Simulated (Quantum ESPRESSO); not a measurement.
## A short convergence ladder for MnO (Fm-3m, 4 atoms in the cell)

```
MnO
1.0
    4.41780     2.20890     2.20890
    2.20890     4.41780     2.20890
    2.20890     2.20890     4.41780
Mn O
2 2
Direct
  0.00000   0.00000   0.00000
  0.50000   0.50000   0.50000
  0.25000   0.25000   0.25000
  0.75000   0.75000   0.75000
```
Moments meant for the start (each program seeds them in its own way; μB, in the order of the atoms Mn Mn O O): 5.0 -5.0 0.0 0.0.

Base method: PBE+U, SSSP 1.1.2 efficiency (PBE) pseudopotentials (plane waves; Quantum ESPRESSO 7.5).

Base settings: ecutwfc = 55 Ry; ecutrho = 440 Ry; occupations = smearing; smearing = fd; degauss = 0.000734986 Ry; nspin = 2; potentials = {Mn1: mn_pbe_v1.5.uspp.F.UPF, Mn2: mn_pbe_v1.5.uspp.F.UPF, O: O.pbe-n-kjpaw_psl.0.1.UPF}; K_POINTS = automatic 4 4 4 0 0 0; HUBBARD = ortho-atomic; U Mn1-3d 3.9; U Mn2-3d 3.9 eV; conv_thr = 1e-10 Ry.

Core times come from one kind of shared machine, to one figure; runs under 30 s give none.

**The force threshold of a relaxation**

On MnO (R3m, 4 atoms in the cell): one atom moved by 0.15 angstrom.

In this ladder: calculation = relax; tprnfor = default; tstress = default.

The mesh stays at the base's, so the ladder's end is converged at best in this setting alone.

Only quantities that move along the ladder and can be compared are tabulated; the gap is left out on so coarse a mesh.

| forc_conv_thr | free energy less the last step's (meV/atom) | largest force left (eV/Å) | relaxation steps | core time / last (rough) |
|---|---|---|---|---|
| 0.0078 Ry/bohr | 0.42 | 0.1537 | 4 | 0.5 |
| 0.0019 Ry/bohr | 0.02 | 0.0350 | 6 | 0.7 |
| 0.00078 Ry/bohr | 0.00 | 0.0043 | 7 | 0.7 |
| 0.00019 Ry/bohr | 0.00 | 0.0043 | 7 | 0.8 |
| 3.9e-05 Ry/bohr | 0.00 | 0.0000 | 10 | 1 |

Coarsest forc_conv_thr that holds the largest force left within 0.02 eV/Å of the last step, with all finer ones: 0.00078 Ry/bohr; the step before is off by 0.035 eV/Å.

Coarsest forc_conv_thr that holds the free energy within 0.1 meV/atom of the last step, with all finer ones: 0.0019 Ry/bohr; the step before is off by 0.42 meV/atom.

On the base run: the starting cell has typed, rounded lattice constants, without a prior relaxation at this level. Its lattice was rescaled by up to half a per cent. The magnetic order is the one reached from the typed start; others were not searched systematically. With U or open f shells several self-consistent states can exist. In the base run, with a pressure of about 10 GPa the cell is away from its equilibrium volume at this level.
